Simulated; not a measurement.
Start from Li2S in the anti-fluorite structure (space group Fm-3m, No. 225; a = 5.7057 Å). Axes: x, y, z lie along the cube axes.

Computed with plane-wave PAW DFT at the PBE level (unnamed code 420 eV), no spin-orbit coupling.

Strains are applied to the cell and any free atomic positions relax.

One change was made to it. Results:

The shortest interatomic distance grows by 0.008 Å, from 2.471 Å to 2.479 Å; the electron mass changes from 0.64 mₑ along k, 0.34 mₑ across (at X) to 0.63 mₑ along k, 0.34 mₑ across (at X).

### Question
Which of these changes matches the shifts?
(A) uniaxial strain ε_zz = +2.00 %
(B) uniaxial strain ε_zz = +2.50 %
(C) uniaxial strain ε_zz = −3.00 %
(D) uniaxial strain ε_zz = +1.00 %
(E) uniaxial strain ε_zz = −2.50 %

### Answer
D, uniaxial strain ε_zz = +1.00 %. For comparison, the electron mass in the other runs: uniaxial strain ε_zz = +2.00 % gives 0.63 mₑ along k, 0.35 mₑ across (at X); uniaxial strain ε_zz = −2.50 % gives 0.60 mₑ along k, 0.35 mₑ across (at X); uniaxial strain ε_zz = +2.50 % gives 0.63 mₑ along k, 0.35 mₑ across (at X); uniaxial strain ε_zz = −3.00 % gives 0.60 mₑ along k, 0.35 mₑ across (at X).

The levels and masses belong to the bands next to the band gap. Masses are band curvatures over ±0.01 Å⁻¹ around the edge. Along k means along the line from Γ to the band edge. No phonon test of stability was made.
